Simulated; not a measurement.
Defect: Si-vacancy pair (Si on one host Hf site, one O site vacant) in monoclinic HfO2, charge state +2. Method: PBE, PAW (plane waves to 420 eV).

Settings: 96 host sites, the relaxed PBE lattice, the Γ point alone, smearing 0.01 eV, spin-restricted, no image-charge correction. No zero-point or tunnelling terms. Spin-orbit coupling is left out. The charge state is imposed; whether it is stable for some Fermi level was not computed. Forms of the defect that were not tried may lie lower.

Barriers: single points on a 2×2×2 k-point mesh shifted by half a step at the bands' geometries.

A. a nearby O atom hops onto the vacant site (Si-vacancy distance between ideal sites 2.05 → 2.15 Å) (strongly reconstructed ends); the atom moves 2.63 Å along (-0.01, -0.12, 0.47) of the unit cell; at the end one O stands off the lattice site; the moving atom starts with neighbours Hf at 2.10, Hf at 2.12; Si at 1.79 Å and ends with Si at 1.68 Å; the start lies 0.31 eV above the lowest site run; saddle order not checked.
B. a nearby O atom hops onto the vacant site (Si-vacancy distance between ideal sites 2.05 → 2.07 Å); the atom moves 2.79 Å along (0.12, -0.48, 0.21) of the unit cell; the moving atom starts with neighbours Hf at 2.16, Hf at 2.23; Si at 1.76 Å and ends with Hf at 2.19; Si at 1.69 Å; the start lies 0.31 eV above the lowest site run; saddle order not checked.

### Question
Put the candidates in order of forward barrier, lowest first, for PBE, PAW.

### Answer
A (0.81 eV), B (1.20 eV)
